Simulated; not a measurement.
For ZnSnO3 (R-3, No. 148; start mp-14628), PBEsol (PAW) gives:

- lattice parameter a = 5.307 Å
- c axis length = 14.027 Å

Q: What does PBE-D3(BJ) (plane waves, PAW) give for the same quantities?

A: 
- lattice constant a: 5.342 Å (grows by 0.7 %)
- lattice parameter c: 14.118 Å (grows by 0.6 %)

Changes are worked out from the printed values.

Unless a cell is named, each level is at its own relaxed cell (PBEsol 11.41, PBE-D3(BJ) 11.63 Å³/atom).

Caveats: the relaxation could not lower the start's symmetry, so the cell can be a saddle point above a distorted one (PBEsol, PBE-D3(BJ)). The program's density-functional and Hartree–Fock values are scalar-relativistic unless marked +SOC, with PAW data made under PBE.

A start named mp-… is a Materials Project structure, which can be a computed phase never made.
